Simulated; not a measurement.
## BeTe: energy against volume

BeTe (zinc blende, F-43m, 22.627 Å³/atom at rest, cube axes along x, y and z) under an equal strain ε along all three axes. r2SCAN in a plane-wave DFT program (PAW, default set), 500 eV, 10×10×10 Γ-centred mesh, Fermi-Dirac smearing 0.05 eV; ions are relaxed within the symmetry of each cell.

Here V stands for volume and E for E less E0.

```
volume (Å³/atom)  E less E0 (meV/atom)  pressure (GPa)
----------------  --------------------  --------------
21.296                           16.08            4.06
21.624                            8.92            2.95
21.955                            3.92            1.91
22.289                            0.97            0.93
22.627                            0.00            0.01
22.968                            0.91           -0.85
23.313                            3.62           -1.66
23.660                            8.06           -2.42
24.012                           14.15           -3.13
24.725                               ?               ?
```

Fit E of the 9 rows that show it with the third-order Birch-Murnaghan form, a cubic in V^(-2/3). With u = V^(-2/3) - 0.125, the rows have u = 0.005157, 0.003838, 0.002539, 0.001262, 0.000002, -0.001239, -0.002463, -0.003664, -0.004853. Least squares gives E = -0.002 + 12.8·u + 602943·u² - 141594·u³. Residuals (row less fit): 0.000, -0.001, 0.005, -0.004, 0.002, 0.002, -0.006, 0.007, -0.002; standard error 0.005 (degrees of freedom: 5). Its minimum lies at u = -0.000011, so V0 = (0.124989)^(-3/2) = 22.63. There d²E/du² = 1206000 and d³E/du³ = -849600, so B0 = (4/9) × 22.63^(-7/3) × 1206000 × 0.160218 = 59.3 GPa (the last factor turns the table's units into GPa).

### Question
Predict the withheld E at V = 24.725 from the fit, and compare with the calculation.

### Answer
u = -0.007174, so E = -0.002 + 12.8 × (-0.007174) + 602943 × (-0.007174)² - 141594 × (-0.007174)³ = 30.990 meV/atom. The calculation gives 30.99 meV/atom, which the fit meets to the printed digits. The row lies outside the fitted rows, so this is an extrapolation. The fitted rows scatter only by rounding.

Other structures, which can take over under pressure, weren't tried. Rows are the converged runs of the series near zero and its far end; series whose fitted rows scatter by over a few per cent of the range, as at a crossing or softening among them, aren't shown in this form.
